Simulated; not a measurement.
Si on the 1x1 (111) surface of fcc Ag, one in a 2x2 cell, energies for each (29.8 Å²). Energies are against bulk silicon (per atom, not a free atom), without zero-point or thermal terms; each row is named by its start. No converged result for: 1 more start.

All values below come from PBE (plane waves to 420 eV, PAW).

Model: 17-atom slab, 7.1 Å thick at the start under the adsorbate (thin: gaps and levels are the slab's own), 6x6x1 mesh, Fermi-Dirac 0.1 eV, dipole correction, 8 atoms held, the rest relaxed; each run with such symmetry as its start has; spin-polarised, no spin-orbit, no U, no dispersion correction.

A negative adsorption energy means that the adsorbate is more stable on the surface than in its reference. Starts that drift may end in the same place. Heights count from the host atoms within 0.3 Å of the top one.

| starting site | E_ads (eV) | height (Å) | nearest host atom (Å) | bonded to | Δ work function (eV) | lateral drift (Å) | moment (μB) |
|---|---|---|---|---|---|---|---|
| top Ag | 2.17 | 1.83 | Ag 2.31 | Ag | 0.21 | 0.0 | 0.0 |
| hollow Ag-Ag-Ag over Ag at depth 2.4 Å | 1.44 | 1.70 | Ag 2.46 | 3 Ag | 0.34 | 0.0 | 0.0 |
| bridge Ag-Ag (span 2.9 Å) | 1.38 | 1.69 | Ag 2.46 | 3 Ag | 0.34 | 0.8 | 0.0 |
